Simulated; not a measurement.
## (Zn,Cd)Se: CdZnSe₂

A 32-atom cell of (Zn,Cd)Se started in the zinc blende structure, site fractions Zn 0.500, Cd 0.500, short-range order 0.00 in the first shell of the mixed sites (0 is random, a negative value favours unlike neighbours), space group Fmm2 at the end, an ordered arrangement that its symmetry holds.

The mixing enthalpy is taken against the end members in the zinc blende type (which need not be the stable form of CdSe), relaxed in the same cell and mesh.

Method: PBE (plane waves to 420 eV, PAW). Spin–orbit coupling is left out; PBE gaps are too small against experiment. Its k-point mesh 3×3×3, Fermi–Dirac width 0.01 eV.

| Property | Value |
|---|---|
| volume per atom | 26.46 Å³ |
| Se–Zn bonds | 2.501 Å on average, from 2.480 to 2.548 (32) |
| Cd–Se bonds | 2.667 Å on average, from 2.660 to 2.692 (32) |
| mixing enthalpy per site of the mixed sublattice | 21 meV |
| departure of the mean lattice parameter from Vegard's line | under 0.15 %, inside the noise of the relaxations |
| PBE gap over the mesh and listed points off it | 0.72 eV |
| gap bowing from this cell (PBE) | 0.4 eV |

```xyz
32
Lattice="-5.9466 5.9603 5.9466 5.9720 -5.9603 5.9720 5.9466 5.9603 -5.9466" Properties=species:S:1:pos:R:3 pbc="T T T"
Zn     5.8949     2.9885    -3.0715
Cd     5.9593     0.0071     0.0127
Cd     6.0165    -2.9816     2.9926
Zn     2.9610     5.9666    -2.9610
Zn     0.0000    -0.1011     0.0000
Cd     2.9795     2.9787    -0.0445
Cd     3.0021     0.0091     3.0021
Zn     6.0238     2.9885     3.0969
Cd     2.9926    -2.9816     6.0165
Zn     0.0000     6.0756     0.0000
Cd    -0.0445     2.9787     2.9795
Cd     2.9700     5.9694     2.9700
Cd     0.0127     0.0071     5.9593
Zn     3.0969     2.9885     6.0238
Zn    -2.9610     5.9666     2.9610
Zn    -3.0715     2.9885     5.8949
Se     1.3980    -1.6175     4.3717
Se     7.4323     1.4856     1.6859
Se     1.4611     4.6568    -1.4611
Se    -1.6605     1.4856     4.4864
Se     1.3976     1.3966     1.3976
Se     4.5741     4.3427     1.6003
Se     4.5480     1.5793     4.5480
Se    -4.4383     4.5083     4.4383
Se    -1.4611     4.6568     1.4611
Se     1.4241     7.5396     1.4241
Se     1.6003     4.3427     4.5741
Se     4.5744    -4.5636     4.5744
Se     1.6859     1.4856     7.4323
Se     4.4383     4.5083    -4.4383
Se     4.4864     1.4856    -1.6605
Se     4.3717    -1.6175     1.3980
```
